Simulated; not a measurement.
Cell of SnSe2 on SnSe2 (SnSe2 octahedral (1T); facing atoms over hollows or bridges), atoms relaxed in a fixed cell:

```
CELL_PARAMETERS angstrom
      3.82388     0.00000     0.00000
     -1.91194     3.31158     0.00000
      0.00000     0.00000    27.46000
ATOMIC_POSITIONS crystal
  Se 0.66667 0.33333 0.32802
  Sn 0.00000 0.00000 0.38626
  Se 0.33333 0.66667 0.44446
  Se 0.00000 0.00000 0.55554
  Sn 0.33333 0.66667 0.61374
  Se 0.66667 0.33333 0.67198
```

Method: PBE+D3(BJ) (plane waves to 420 eV, PAW). No spin–orbit coupling. Its k-point mesh 9×9×1, Fermi–Dirac width 0.01 eV. A dipole correction is on.

Problem. Give the plane-averaged electrostatic potential energy of an electron along the normal (the smooth PAW potential), about its mean over the cell, from 5 Å under the lowest atom to 5 Å over the highest.

Solution. (z (Å), V (eV)): (4.148, 3.00); (4.291, 3.00); (4.434, 3.00); (4.577, 3.00); (4.863, 3.00); (5.006, 3.00); (5.149, 3.00); (5.292, 3.00); (5.435, 3.00); (5.578, 3.00); (5.721, 3.00); (5.864, 3.00); (6.150, 2.99); (6.293, 2.99); (6.436, 2.98); (6.579, 2.97); (6.722, 2.95); (6.865, 2.93); (7.008, 2.89); (7.151, 2.83); (7.437, 2.61); (7.580, 2.40); (7.723, 2.08); (7.866, 1.60); (8.009, 0.81); (8.152, -0.47); (8.295, -1.96); (8.438, -3.13); (8.724, -4.35); (8.867, -4.71); (9.010, -5.00); (9.153, -5.29); (9.296, -5.61); (9.439, -5.98); (9.582, -6.42); (9.725, -6.81); (10.011, -6.52); (10.154, -5.92); (10.298, -5.03); (10.441, -4.17); (10.584, -3.75); (10.727, -3.97); (10.870, -4.74); (11.013, -5.67); (11.299, -6.80); (11.442, -6.90); (11.585, -6.60); (11.728, -6.15); (11.871, -5.76); (12.014, -5.42); (12.157, -5.13); (12.300, -4.84); (12.586, -4.08); (12.729, -3.44); (12.872, -2.43); (13.015, -1.01); (13.158, 0.37); (13.301, 1.27); (13.444, 1.76); (13.587, 2.03); (13.873, 2.03); (14.016, 1.76); (14.159, 1.27); (14.302, 0.37); (14.445, -1.01); (14.588, -2.43); (14.731, -3.44); (14.874, -4.08); (15.160, -4.84); (15.303, -5.13); (15.446, -5.42); (15.589, -5.76); (15.732, -6.15); (15.875, -6.60); (16.018, -6.90); (16.161, -6.80); (16.447, -5.67); (16.590, -4.74); (16.733, -3.97); (16.876, -3.75); (17.019, -4.17); (17.163, -5.03); (17.306, -5.92); (17.449, -6.52); (17.735, -6.81); (17.878, -6.42); (18.021, -5.98); (18.164, -5.61); (18.307, -5.29); (18.450, -5.00); (18.593, -4.71); (18.736, -4.36); (19.022, -3.13); (19.165, -1.96); (19.308, -0.48); (19.451, 0.81); (19.594, 1.60); (19.737, 2.08); (19.880, 2.40); (20.023, 2.61); (20.309, 2.83); (20.452, 2.89); (20.595, 2.93); (20.738, 2.95); (20.881, 2.97); (21.024, 2.98); (21.167, 2.98); (21.310, 2.99); (21.596, 2.99); (21.739, 3.00); (21.882, 3.00); (22.025, 3.00); (22.168, 3.00); (22.311, 3.00); (22.454, 3.00); (22.597, 3.00); (22.883, 3.00); (23.026, 3.00); (23.169, 3.00); (23.312, 3.00)
